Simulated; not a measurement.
```yaml
crystal:
  lattice:
    - [2.94761, 0.00000, 0.00000]
    - [0.00000, 2.94761, 0.00000]
    - [0.00000, 0.00000, 25.93828]
  atoms:
    - { symbol: Mg, position: [0.00000, 0.00000, 0.00022] }
    - { symbol: O, position: [0.50000, 0.50000, 0.00036] }
    - { symbol: Mg, position: [0.50000, 0.50000, 0.08357] }
    - { symbol: O, position: [0.00000, 0.00000, 0.08356] }
    - { symbol: Mg, position: [0.00000, 0.00000, 0.16675] }
    - { symbol: O, position: [0.50000, 0.50000, 0.16675] }
    - { symbol: Mg, position: [0.50000, 0.50000, 0.24992] }
    - { symbol: O, position: [0.00000, 0.00000, 0.24992] }
    - { symbol: Mg, position: [0.00000, 0.00000, 0.33310] }
    - { symbol: O, position: [0.50000, 0.50000, 0.33310] }
    - { symbol: Mg, position: [0.50000, 0.50000, 0.41645] }
    - { symbol: O, position: [0.00000, 0.00000, 0.41631] }
    - { symbol: Ti, position: [0.00000, 0.00000, 0.50581] }
    - { symbol: N, position: [0.50000, 0.50000, 0.50063] }
    - { symbol: Ti, position: [0.50000, 0.50000, 0.58487] }
    - { symbol: N, position: [0.00000, 0.00000, 0.58461] }
    - { symbol: Ti, position: [0.00000, 0.00000, 0.66543] }
    - { symbol: N, position: [0.50000, 0.50000, 0.66801] }
    - { symbol: Ti, position: [0.50000, 0.50000, 0.75124] }
    - { symbol: N, position: [0.00000, 0.00000, 0.74866] }
    - { symbol: Ti, position: [0.00000, 0.00000, 0.83179] }
    - { symbol: N, position: [0.50000, 0.50000, 0.83206] }
    - { symbol: Ti, position: [0.50000, 0.50000, 0.91086] }
    - { symbol: N, position: [0.00000, 0.00000, 0.91604] }
```

All values below come from PBE (plane waves to 420 eV, PAW). Spin–orbit coupling is left out; the runs are not spin-polarised. Its k-point mesh 13×13×2, Fermi–Dirac width 0.05 eV.

Task: This cell holds two materials in layers. Name them, and give its band alignment.

Result: A (001) superlattice of 6 layers of MgO and 6 of TiN (both in the rock salt type), in-plane lattice that of MgO strained by -2 %; the cell holds Mg6O6Ti6N6. TiN is a metal, and barriers are from its Fermi level to the edges of the other layer.
- strain of bulk MgO held on this lattice, in plane and along the normal = -2.00 %, then +1.44 %
- strain of bulk TiN held on this lattice, in plane and along the normal = -1.85 %, then +0.89 %
- hole barrier (PBE) = 3.36 eV
- electron barrier (PBE) = 1.30 eV
